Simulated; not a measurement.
**InP: uniaxial strain ε_yy = +3.36 %**

The parent structure is InP in the zinc blende structure (space group F-43m, No. 216; a = 5.960 Å). Axes: x, y, z lie along the cube axes.

Perturbation: the cell is stretched by 3.36 % along y with no lateral relaxation, atoms relaxed at fixed cell.

The values are results of PBE, PAW, 420 eV (no SOC), earlier PAW set, not measurements. Γ-centred 10×10×10 mesh, Fermi–Dirac width 0.05 eV.

- Volume per atom = 27.35 Å³ (base 26.46 Å³)
- Space group = I-4m2 (No. 119) (base F-43m (No. 216))
- Shortest interatomic distance = 4.932 bohr (base 4.877 bohr)
- Energy relative to the base (free energy F) = +7.9 meV/atom
- Pressure (mean of the normal stresses, compression positive) = -1.83 GPa (base 0.00 GPa)
- Band gap = 0.20 eV (base 0.44 eV)
- Gap character = direct at Γ (base direct at Γ)
- Valence-band top at Γ (three highest levels, from the VBM) = 0.00, 0.00, -0.15 eV (base 0.00, 0.00, 0.00 eV)
- Valley order (the lowest conduction-band minima on the path, energy above the VBM, named in the base's zone) = Γ 0.20 eV; L along [1-1-1] 1.24 eV (base Γ 0.44 eV; L along ⟨111⟩ 1.38 eV; X along ⟨100⟩ 1.85 eV)
- Stress (xx, yy, zz, yz, xz, xy; compression positive) = (-1.35, -2.80, -1.35, 0.00, 0.00, 0.00) GPa

No phonon test of stability was made. A zero or small gap of InP under uniaxial strain ε_yy = +3.36 % can be the functional's error rather than a property of the material. k-point labels follow each cell's own Brillouin zone.
